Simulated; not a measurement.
## Effect of biaxial strain +4.22 %, plane normal [001], relaxed out of plane on TiS2

Take TiS₂ in the CdI2 type structure (space group P-3m1, No. 164; a = 3.410 Å, c = 5.741 Å; layered, stacked along the Cartesian z axis) as the base. Axes: x lies along a and z along c of the hexagonal cell.

The change: tensile biaxial strain of 4.22 % in the plane normal to [001], as in epitaxy on a mismatched substrate; the out-of-plane cell vector and the atoms relax.

All numbers come from r2SCAN+rVV10, no spin-orbit coupling. Γ-centred 16×16×8 mesh, Fermi–Dirac width 0.05 eV.

The space group remains P-3m1 (No. 164) and the shortest interatomic distance rises by 0.035 Å (2.419 Å → 2.454 Å). The pressure (mean of the normal stresses, compression positive) goes from zero to -4.41 GPa and the band gap goes up by 0.11 eV (0.13 eV → 0.24 eV). The gap character remains indirect, Γ → L and the smallest direct gap decreases by 0.216 eV (0.61 eV → 0.40 eV). The width of the top valence band falls by 0.167 eV, from 2.64 eV to 2.48 eV and the valence-band top at Γ (three highest levels, from the VBM) changes from 0.00, 0.00, -0.15 eV to 0.00, -0.37, -0.37 eV. The out-of-plane strain comes out as -2.11 % and the ratio −ε⊥/ε∥ comes out as 0.50. The mean in-plane stress (compression positive) amounts to -6.6 GPa.

Final structure (turned so that z lies along the plane normal):

```yaml
crystal:
  lattice:
    - [3.55388, 0.00000, 0.00000]
    - [1.77694, 3.07775, 0.00000]
    - [0.00000, 0.00000, 5.61929]
  atoms:
    - { symbol: Ti, position: [0.00000, 0.00000, 0.00000] }
    - { symbol: S, position: [0.33333, 0.33333, 0.23971] }
    - { symbol: S, position: [0.66667, 0.66667, 0.76029] }
```

No phonon test of stability was made. The final runs are not spin-polarised. A zero or small gap of TiS2 can be the functional's error rather than a property of the material.
